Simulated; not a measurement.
```
Sc
1.0
    3.31855     0.00000     0.00000
   -1.65928     2.87395     0.00000
    0.00000     0.00000    28.68124
Sc
11
Direct
  0.00000   0.00000   0.00171
  0.33333   0.66667   0.09301
  0.00000   0.00000   0.18306
  0.33333   0.66667   0.27352
  0.00000   0.00000   0.36391
  0.33333   0.66667   0.45428
  0.00000   0.00000   0.54466
  0.33333   0.66667   0.63512
  0.00000   0.00000   0.72517
  0.33333   0.66667   0.81647
  0.66667   0.33333   0.90909
```

Level of theory: PBE (plane waves to 420 eV, PAW). Scalar-relativistic, without spin–orbit coupling. Its k-point mesh 27×27×4, Fermi–Dirac width 0.1 eV.

**Question.** This stack holds a planar fault. Which, and at what energy?

**Answer.** 1 × E fault in 2H of Sc, layers chhhhhhhhcc; about 260 mJ/m² each.
